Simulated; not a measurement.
# Voigt–Reuss–Hill bulk modulus of wurtzite BN (high-pressure phase) at several levels of theory

No measured value is used here.

```tsv
level (code)	value (GPa)	cell (Å³/atom)
LDA	402	5.76
PBE	?	5.97
PBEsol	386	5.88
r²SCAN	?	5.90
B3LYP (VWN-RPA form)	385	5.93
HSE06	404	5.83
PBE0	404	5.83
```

Fill in the missing entries.


- PBE, value (GPa): 372
- r²SCAN, value (GPa): 392

Each level is taken at its own relaxed cell. Cutoffs and k meshes differ between the levels. The program's density-functional and Hartree–Fock values are scalar-relativistic unless marked +SOC, with PAW data made under PBE.
